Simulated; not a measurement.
**A computed series for Cd3As2: pressure series**

The parent structure is Cd3As2 (space group Pn-3m, No. 224; a cell from a computed database, its experimental status unchecked).

```xyz
10
Lattice="6.3331 0.0000 0.0000 0.0000 6.3331 0.0000 0.0000 0.0000 6.3331" Properties=species:S:1:pos:R:3 pbc="T T T"
Cd     3.1666     0.0000     3.1666
Cd     3.1666     0.0000     0.0000
Cd     3.1666     3.1666     0.0000
Cd     0.0000     3.1666     0.0000
Cd     0.0000     3.1666     3.1666
Cd     0.0000     0.0000     3.1666
As     1.5833     4.7498     4.7498
As     4.7498     4.7498     1.5833
As     4.7498     1.5833     4.7498
As     1.5833     1.5833     1.5833
```

Cell and atoms are relaxed at each pressure.

Computed with PBEsol (PAW, no spin-orbit coupling).

| P (GPa) | V (Å³/atom) |
|---|---|
| -2.00 | 26.460 |
| -1.00 | 25.898 |
| 0.30 | 25.264 |
| 0.70 | 25.086 |
| 1.48 | 24.756 |
| 3.00 | 24.184 |
| 5.00 | 23.529 |
| 7.50 | 22.830 |
| 10.00 | 22.231 |

**Question.** Fit a third-order Birch–Murnaghan equation of state.

**Answer.** Least squares on P(V) = (3B₀/2)[(V₀/V)^(7/3) − (V₀/V)^(5/3)]·[1 + (3/4)(B₀′ − 4)((V₀/V)^(2/3) − 1)] gives V₀ = 25.40 Å³/atom, B₀ = 54 GPa and B₀′ = 4.9.

Load acts through the strain it causes; cell and atoms are relaxed under it. No phonon test of stability was made. No other phases were tried under pressure. The final runs are not spin-polarised.
